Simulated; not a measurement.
```yaml
crystal:
  lattice:
    - [-6.29595, 6.30126, 6.30053]
    - [6.29524, -6.30190, 6.30045]
    - [6.29617, 6.30212, -6.30117]
  atoms:
    - { symbol: Cd, position: [0.00343, 0.25128, 0.76236] }
    - { symbol: Cd, position: [0.00087, 0.51241, 0.50072] }
    - { symbol: Cd, position: [0.98620, 0.73716, 0.24818] }
    - { symbol: Cd, position: [0.25047, 0.00381, 0.76453] }
    - { symbol: Cd, position: [0.99760, 0.00991, 0.00027] }
    - { symbol: Cd, position: [0.24832, 0.24905, 0.48572] }
    - { symbol: Cd, position: [0.25073, 0.50418, 0.25310] }
    - { symbol: Cd, position: [0.50046, 0.76254, 0.74781] }
    - { symbol: Cd, position: [0.26161, 0.74877, 0.00062] }
    - { symbol: Cd, position: [0.51194, 0.99861, 0.49786] }
    - { symbol: Cd, position: [0.50117, 0.24887, 0.25036] }
    - { symbol: Cd, position: [0.75093, 0.48712, 0.73667] }
    - { symbol: Cd, position: [0.49782, 0.49580, 0.00973] }
    - { symbol: Cd, position: [0.75017, 0.75095, 0.50320] }
    - { symbol: Cd, position: [0.73966, 0.98777, 0.23704] }
    - { symbol: Cd, position: [0.74825, 0.25116, 0.00082] }
    - { symbol: Se, position: [0.25176, 0.50029, 0.00557] }
    - { symbol: Se, position: [0.25186, 0.75366, 0.75194] }
    - { symbol: Te, position: [0.25203, 0.99649, 0.50213] }
    - { symbol: Se, position: [0.50208, 0.24982, 0.00526] }
    - { symbol: Se, position: [0.25210, 0.25384, 0.24334] }
    - { symbol: Te, position: [0.50240, 0.50426, 0.75280] }
    - { symbol: Se, position: [0.50167, 0.74972, 0.49808] }
    - { symbol: Se, position: [0.74804, 0.00367, 0.99832] }
    - { symbol: Se, position: [0.50172, 0.00020, 0.24823] }
    - { symbol: Se, position: [0.75172, 0.24605, 0.75203] }
    - { symbol: Se, position: [0.74812, 0.50007, 0.49426] }
    - { symbol: Te, position: [0.00201, 0.75053, 0.99868] }
    - { symbol: Se, position: [0.74419, 0.74658, 0.25217] }
    - { symbol: Se, position: [0.99792, 0.99960, 0.75135] }
    - { symbol: Te, position: [0.99449, 0.25002, 0.49873] }
    - { symbol: Se, position: [0.99826, 0.49582, 0.24813] }
```

The mixing enthalpy is taken against the end members in the zinc blende type (which need not be the stable form of CdSe), relaxed in the same cell and mesh.

The numbers are results of PBE (plane waves to 420 eV, PAW), not measurements. Scalar-relativistic, without spin–orbit coupling; with elements this heavy it can move edges by tenths of an eV. Its k-point mesh 3×3×3, Fermi–Dirac width 0.01 eV.

Problem. Give the composition and order of this alloy cell, and its volume, bond lengths, mixing enthalpy and gap.

Solution. A 32-atom cell of Cd(Se,Te) started in the zinc blende structure, site fractions Se 0.750, Te 0.250, short-range order -0.06 among the nearest mixed sites (0 is random, a negative value favours unlike neighbours), space group P1 at the end.
```
Property                                                                                                Value
----------------------------------------------------------  -------------------------------------------------
volume per atom                                                                                      31.25 Å³
Cd–Se bonds (within 1.22 times the sum of covalent radii)        2.694 Å on average, from 2.676 to 2.712 (48)
Cd–Te bonds (within 1.22 times the sum of covalent radii)        2.836 Å on average, from 2.823 to 2.852 (16)
mixing enthalpy per site of the mixed sublattice                                                       15 meV
departure of the mean lattice parameter from Vegard's line  under 0.15 %, inside the noise of the relaxations
PBE gap over the mesh and listed points off it                                                        0.39 eV
gap bowing from this cell (PBE)                                                                        0.7 eV
```
